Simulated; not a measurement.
The starting structures come from a database of crystals and need not be the phases stable at ambient conditions.

## Evanescent states of K4Br2O (I4/mmm, not sure to be the ambient phase, 7 atoms a cell, 31.2 Å³ an atom) along the normal of (101)

All values below come from r2SCAN (plane waves, PAW).

No gap correction and no spin-orbit coupling; mid-gap values are interpolated between computed energies.

Energies count from the valence-band top; κ is the least over a 6×4 mesh across the current.

```csv
E (eV),κ (1/Å),where
0.04,0.083,Γ
0.12,0.139,Γ
0.20,0.173,Γ
0.28,0.197,Γ
0.36,0.215,Γ
0.44,0.226,Γ
0.52,0.232,Γ
0.60,0.234,Γ
0.68,0.231,Γ
0.76,0.225,Γ
0.84,0.216,Γ
0.92,0.205,Γ
1.00,0.191,Γ
1.08,0.173,Γ
1.16,0.152,Γ
1.24,0.126,Γ
1.32,0.089,Γ
```

How thick must the barrier be to attenuate the transmission by 10^4 when the electrodes' Fermi level lies at 1.32 eV, and what attenuation does that film give at 0.52 eV?

d = 4 ln 10 / (2 × 0.089) = 51.7 Å. At 0.52 eV it gives 4 × 0.232/0.089 = 10.4 decades.
